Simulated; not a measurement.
Results of r²SCAN0 (PAW) for InSe (P-6m2, No. 187; cell taken from a computed entry).

Run with plane-wave cutoff 520 eV, 6×6×2 k mesh (along the axes of the cell as run), Fermi–Dirac smearing 0.01 eV, scalar-relativistic PAW data made under PBE.

Cell (relaxed with PBEsol):

```
InSe
1.0
    4.00825     0.00000     0.00000
   -2.00413     3.47125     0.00000
    0.00000     0.00000    16.86994
In Se
4 4
Direct
  0.00000   0.00000   0.58228
  0.00000   0.00000   0.41772
  0.33333   0.66667   0.91773
  0.33333   0.66667   0.08227
  0.66667   0.33333   0.84201
  0.66667   0.33333   0.15799
  0.33333   0.66667   0.65799
  0.33333   0.66667   0.34201
```

### Question
Give the computed band gap.

### Answer

- band gap: 2.07 eV (on the SCF k mesh)

Note: the cell comes from a level without a dispersion term, which matters for the spacing of layers, chains or molecules; cell and atoms aren't relaxed at this level (largest force component 0.28 eV/Å); the cell has widely spaced layers and the level no dispersion term, so their spacing and the moduli can rest on weak binding.

Spin–orbit coupling is not included.

Static lattice: no zero-point or thermal effects.

Cost on a shared machine: around 5 core-minutes (rough).
